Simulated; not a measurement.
# Pressure series in LaFePO

Start from LaFePO (space group P4/nmm, No. 129; a = 3.8825 Å, c = 8.3755 Å; non-magnetic; a cell from a computed database, its experimental status unchecked).

Cell and atoms are relaxed at each pressure.

All numbers come from PBEsol/PAW, spin-orbit coupling left out.

```tsv
pressure (GPa)	volume per atom (Å³/atom)
-2	16.080
-1	15.926
0	15.781
0.3	15.740
0.7	15.684
1.5	15.578
3	15.384
5	?
7.5	14.876
```

Fit the third-order Birch–Murnaghan form P(V) = (3B₀/2)[(V₀/V)^(7/3) − (V₀/V)^(5/3)]·[1 + (3/4)(B₀′ − 4)((V₀/V)^(2/3) − 1)] (squares taken in P) to the rows shown and predict the withheld row.

Least squares on the printed values gives V₀ = 15.782 Å³/atom, B₀ = 111 GPa, B₀′ = 4.4; this predicts 15.148 Å³/atom, and the run gives 15.147 Å³/atom, in agreement.

Load acts through the strain it causes; cell and atoms are relaxed under it. No phonon test of stability was made. No other phases were tried under pressure. Starting moments died away, wholly or in part, for the base; another magnetic solution may exist. No Hubbard U is applied and the magnetic state is the run's own (LaFePO not spin-polarised; LaFePO non-magnetic); small cells can't hold the antiferromagnetic order that many such compounds have, so gaps and moments can be off. All final runs are without spin polarisation.
